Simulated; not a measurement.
LiCl: response to strain

Take LiCl in the rock salt structure (space group Fm-3m, No. 225; a = 5.150 Å) as the base. Axes: x, y, z lie along the cube axes.

Strains are applied to the cell and any free atomic positions relax.

Level of theory: PBE (PAW, without spin-orbit coupling).

Candidates:
(a) uniaxial strain ε_zz = −2.50 %
(b) uniaxial strain ε_zz = −0.50 %
(c) uniaxial strain ε_zz = −1.00 %

Base values:

The band gap is 6.26 eV.

Question: Order them by band gap, lowest first.

Answer: (b) uniaxial strain ε_zz = −0.50 % (6.28 eV), (c) uniaxial strain ε_zz = −1.00 % (6.31 eV), (a) uniaxial strain ε_zz = −2.50 % (6.38 eV)

Stability against distortions was not tested.
